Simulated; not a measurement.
Starting geometry of a relaxation of a model of amorphous Hf$_{18}$O$_{39}$Al$_{2}$, as a machine-learned potential (CHGNet) left it. It is a model cell: composition and starting density were chosen by hand, and all elements were melted together.

```
Al2Hf18O39
1.0
    9.10442     0.00000     0.00000
    0.00000     9.10442     0.00000
    0.00000     0.00000     9.10442
Hf O Al
18 39 2
Direct
  0.38993   0.33985   0.58617
  0.64162   0.93167   0.00841
  0.42205   0.18763   0.90543
  0.59834   0.79372   0.63464
  0.75193   0.11640   0.69545
  0.70056   0.24247   0.24474
  0.85571   0.93601   0.34824
  0.02555   0.91304   0.84370
  0.51644   0.56359   0.27230
  0.57433   0.52304   0.85555
  0.83928   0.62990   0.07406
  0.29101   0.83526   0.10596
  0.09551   0.56185   0.35475
  0.00372   0.25649   0.52190
  0.11762   0.14391   0.20248
  0.23507   0.49085   0.01083
  0.90774   0.51500   0.74501
  0.23115   0.99995   0.55441
  0.25447   0.70546   0.93603
  0.97701   0.48177   0.53057
  0.46422   0.49715   0.05788
  0.57795   0.72091   0.41778
  0.12206   0.50483   0.81081
  0.60639   0.18881   0.04968
  0.41213   0.98373   0.99650
  0.79809   0.19678   0.46237
  0.07287   0.33745   0.30744
  0.03564   0.06567   0.67416
  0.23503   0.22165   0.48994
  0.83422   0.01555   0.88417
  0.51140   0.37026   0.39248
  0.72340   0.48292   0.21997
  0.77480   0.92295   0.55895
  0.78188   0.46638   0.92851
  0.89089   0.14168   0.19001
  0.58513   0.27174   0.72446
  0.44362   0.66722   0.73061
  0.64698   0.71794   0.94715
  0.80399   0.84037   0.14697
  0.50048   0.79499   0.17296
  0.28488   0.61916   0.23670
  0.26959   0.52723   0.54231
  0.29844   0.97928   0.29181
  0.43931   0.92591   0.53034
  0.32471   0.13005   0.71965
  0.89131   0.29445   0.72050
  0.59353   0.97072   0.78259
  0.71176   0.60086   0.67721
  0.04946   0.03983   0.39670
  0.11334   0.97261   0.04102
  0.63541   0.02684   0.29283
  0.04046   0.54790   0.12082
  0.97410   0.74197   0.35257
  0.24993   0.26047   0.04935
  0.37499   0.40439   0.81667
  0.93380   0.71709   0.87617
  0.16404   0.81328   0.67349
  0.49146   0.90367   0.34187
  0.24877   0.63824   0.71860
```

All values below come from PBE, scalar-relativistic without spin-orbit coupling (plane waves to 420 eV, PAW). Sampling: the zone centre alone; Fermi-Dirac width 0.02 eV; no spin polarisation. The cell may change its shape at fixed volume.

Neighbours within Hf-Hf 3.34 Å, Hf-O 2.62 Å, Hf-Al 3.00 Å, O-O 1.58 Å, O-Al 2.24 Å, Al-Al 2.66 Å count as bonded. Two cations that share two anions don't count as bonded, nor two that share one unless they lie closer than Hf-Hf 3.25 Å, Hf-Al 2.92 Å, Al-Al 2.59 Å.

Question: What does the relaxation do?

Answer: The energy falls by 19 meV/atom in 13 steps, and the largest force component goes from 0.41 to 0.021 eV/Å. The calculation finished and met its thresholds. Stress components of up to 0.4 GPa stay. Mean coordination at one set of cut-offs (metal atoms count anions alone where O, N, F or Cl are present): Hf 6.22 to 6.33, O 3.13 to 3.18, Al 5.00 to 5.00.

Question: Which 12 atoms move most, and how (Å, apart from the cell's own change and a common shift)?

Answer: 
```
atom     dx     dy     dz
----  -----  -----  -----
O38   -0.18   0.27  -0.41
O43    0.06  -0.42   0.27
O47   -0.11   0.40   0.14
Hf15  -0.31   0.10  -0.18
O37    0.03  -0.16  -0.21
O44    0.15   0.13   0.16
Hf4    0.03   0.06   0.24
O36    0.00   0.22  -0.03
O27   -0.21   0.04  -0.02
Hf11   0.12  -0.06   0.16
O35   -0.14   0.00  -0.15
O25   -0.02   0.07   0.16
```
